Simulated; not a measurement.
# Response to strain in KMgF3

The parent structure is KMgF3 in the cubic perovskite structure (space group Pm-3m, No. 221).

```yaml
crystal:
  lattice:
    - [4.05412, 0.00000, 0.00000]
    - [0.00000, 4.05412, 0.00000]
    - [0.00000, 0.00000, 4.05412]
  atoms:
    - { symbol: K, position: [0.00000, 0.00000, 0.00000] }
    - { symbol: Mg, position: [0.50000, 0.50000, 0.50000] }
    - { symbol: F, position: [0.50000, 0.00000, 0.50000] }
    - { symbol: F, position: [0.00000, 0.50000, 0.50000] }
    - { symbol: F, position: [0.50000, 0.50000, 0.00000] }
```

Cartesian axes are those of the cell as printed.

Strains are applied to the cell and any free atomic positions relax; under biaxial strain the out-of-plane vector relaxes too.

Computed with PBE (PAW, scalar-relativistic without spin-orbit coupling).

Notes on the quantities. energy relative to the base: free energy F.

```csv
"biaxial strain, plane normal [001], relaxed out of plane (%)",energy relative to the base (meV/atom)
0,0.0
0.6,?
1.2,1.6
1.8,3.4
3,9.2
```

Problem. Fit ΔE = Aε² + Bε³ (ε in %) to the rows shown and predict the withheld row.

Solution. Least squares on the printed values gives A = 1.12 and B = -0.031 meV/atom (largest residual 0.0 meV/atom); this predicts 0.4 meV/atom, and the run gives 0.4 meV/atom, in agreement.

Stability against distortions was not tested.
